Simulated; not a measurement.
Data:

End structure of a constructed model of the (111)A surface of zinc-blende ZnS (in the relaxation 1 S–Zn bonds broke), Zn-terminated, 2x2 Zn adatom started at T4, from where it slid to a bridge between two surface Zn atoms (bottom of the slab: 2 H on 4 bottom sites):

```
CELL_PARAMETERS angstrom
      7.69839     0.00000     0.00000
     -3.84919     6.66700     0.00000
      0.00000     0.00000    29.50000
ATOMIC_POSITIONS crystal
  S  0.99887 0.00109 0.33070
  S  0.50162 0.99838 0.31827
  S  0.00156 0.49844 0.31820
  S  0.49891 0.50113 0.33070
  Zn 0.34800 0.15200 0.35106
  Zn 0.81704 0.18321 0.35019
  Zn 0.31679 0.68296 0.35019
  Zn 0.84813 0.65187 0.35128
  S  0.33333 0.16667 0.43063
  S  0.83333 0.16667 0.43063
  S  0.33333 0.66667 0.43063
  S  0.83333 0.66667 0.43063
  Zn 0.16667 0.33333 0.45726
  Zn 0.66667 0.33333 0.45726
  Zn 0.16667 0.83333 0.45726
  Zn 0.66667 0.83333 0.45726
  S  0.16654 0.33346 0.53748
  S  0.66897 0.33688 0.53732
  S  0.16312 0.83103 0.53732
  S  0.66694 0.83306 0.53661
  Zn 0.99775 0.00086 0.56402
  Zn 0.50022 0.99978 0.56240
  Zn 0.00182 0.49818 0.56609
  Zn 0.49914 0.50225 0.56402
  S  0.99394 0.00702 0.64490
  S  0.50228 0.99772 0.64051
  S  0.00419 0.49581 0.64822
  S  0.49298 0.50606 0.64490
  Zn 0.33666 0.16334 0.64909
  Zn 0.82499 0.18102 0.68786
  Zn 0.31898 0.67501 0.68786
  Zn 0.83456 0.66544 0.65241
  H  0.00443 0.99622 0.28490
  H  0.50378 0.49557 0.28490
  Zn 0.58386 0.91614 0.73651
```

Set-up: 35 atoms, 13.2 Å thick at the start with caps and adatoms (thin: gaps and levels are the slab's own); mesh 3x3x1; 0.025 eV smearing; dipole correction on; 8 atoms held, the rest relaxed; symmetry of the start imposed; no spin, no spin-orbit, no U. In PBE it is, or lies within 0.01 eV a 1x1 cell of, the lowest of the 3 structures of its composition computed so far; subsurface sites and larger cells were not tried.

Problem. What is the computed highest filled level below the top vacuum level (PBE)?

Solution. 4.20 eV

Problem. Predict the gap of the slab on its k-mesh from PBE.

Solution. 0.73 eV
